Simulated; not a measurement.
# PbI₂ (P6₃mc, No. 186)

The numbers are results of PBE (PAW), not measurements.

Numerical settings: plane-wave cutoff 500 eV, scalar-relativistic PAW data made under PBE.

Cell (relaxed at this level):

```
CELL_PARAMETERS angstrom
      4.67437     0.00000     0.00000
     -2.33719     4.04812     0.00000
      0.00000     0.00000    15.64027
ATOMIC_POSITIONS crystal
  Pb 0.66667 0.33333 0.50000
  Pb 0.33333 0.66667 0.00000
  I  0.66667 0.33333 0.88114
  I  0.33333 0.66667 0.38114
  I  0.00000 0.00000 0.11885
  I  0.00000 0.00000 0.61885
```

* **equilibrium volume per atom**: 49.33 Å³/atom
* **lattice constant a**: 4.674 Å
* **c axis length**: 15.640 Å

Note: the cell comes from a level without a dispersion term, which matters for the spacing of layers, chains or molecules; the volume lies 18 % above that of the published cell; the cell has widely spaced layers and the level no dispersion term, so their spacing and the moduli can rest on weak binding.

Spin–orbit coupling is not included; it can shift volumes and moduli of such heavy elements.

Computed values are for the static lattice.

Cost on a shared machine: very roughly 11 core-minutes.
